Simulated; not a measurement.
Sn under a change: pressure 9 GPa

Take Sn in the diamond structure (space group Fd-3m, No. 227; a = 6.540 Å) as the base.

It is then changed as follows: a hydrostatic pressure of 9 GPa.

Method: DFT with PBEsol, PAW potentials and a 420 eV plane-wave cutoff, no spin-orbit coupling. k-mesh 12×12×12 (Γ-centred); smearing 0.05 eV (Fermi–Dirac).

| quantity | base | changed | shift |
|---|---|---|---|
| density | 5.64 g/cm³ | 6.55 g/cm³ | +0.916 g/cm³ |
| lattice parameter a | 6.540 Å | 6.220 Å | -0.320 Å |
| shortest interatomic distance | 2.832 Å | 2.693 Å | -0.139 Å |
| enthalpy H = E + PV relative to the base's energy | – | +1.81 eV/atom | – |
| band gap | zero (bands overlap by 0.19 eV) | 0.12 eV | – |
| electron mass | – | 1.7 mₑ along k, 0.072 mₑ across (at L) | – |
| valley order (the lowest conduction-band minima on the path, energy above the VBM, named in the base's zone) | – | L along ⟨111⟩ 0.12 eV; Γ 0.13 eV; a point along ⟨100⟩, about 0.7 Å⁻¹ from Γ 0.33 eV | – |

Load acts through the strain it causes; cell and atoms are relaxed under it. Effective masses come from finite differences of ±0.01 Å⁻¹. Along k means along the line from Γ to the band edge. Stability against distortions was not tested. Grey tin turns to the denser white tin near room temperature already at ambient pressure; that phase was not computed, and the diamond structure at 9 GPa is hypothetical. Real grey tin has a zero gap at Γ, where the valence and conduction bands touch; in the base computed here the conduction band at L also falls below that point, so the bands overlap. The gap of 0.12 eV under pressure rests on leaving out spin-orbit coupling, which in Sn raises the valence band's top by more than that and would close the gap at this level.
